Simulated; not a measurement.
## AlCl3 (C2/m, No. 12)

Method: PBE (plane waves, PAW).

Run with plane-wave cutoff 500 eV, scalar-relativistic PAW data made under PBE.

Cell (relaxed at this level):

```cif
data_Al2Cl6
_chemical_formula_sum 'Al2 Cl6'
_space_group_name_H-M_alt 'P 1'
_space_group_IT_number 1
_cell_length_a 6.02880
_cell_length_b 6.02880
_cell_length_c 7.04352
_cell_angle_alpha 97.888
_cell_angle_beta 97.888
_cell_angle_gamma 119.998
loop_
_space_group_symop_operation_xyz
  'x, y, z'
loop_
_atom_site_label
_atom_site_type_symbol
_atom_site_fract_x
_atom_site_fract_y
_atom_site_fract_z
_atom_site_occupancy
Al1 Al 0.83335 0.16665 0.00000 1
Al2 Al 0.16665 0.83335 0.00000 1
Cl1 Cl 0.79980 0.79980 0.80241 1
Cl2 Cl 0.20020 0.20020 0.19759 1
Cl3 Cl 0.56335 0.92650 0.19755 1
Cl4 Cl 0.43665 0.07350 0.80245 1
Cl5 Cl 0.07350 0.43665 0.80245 1
Cl6 Cl 0.92650 0.56335 0.19755 1
```

```json
{
 "volume_per_atom": "26.65 Å³/atom"
}
```

Note: the cell comes from a level without a dispersion term, which matters for the spacing of layers, chains or molecules; the volume lies 21 % above that of the published cell; the cell has widely spaced layers and the level no dispersion term, so their spacing and the moduli can rest on weak binding.

Static lattice: no zero-point or thermal effects.
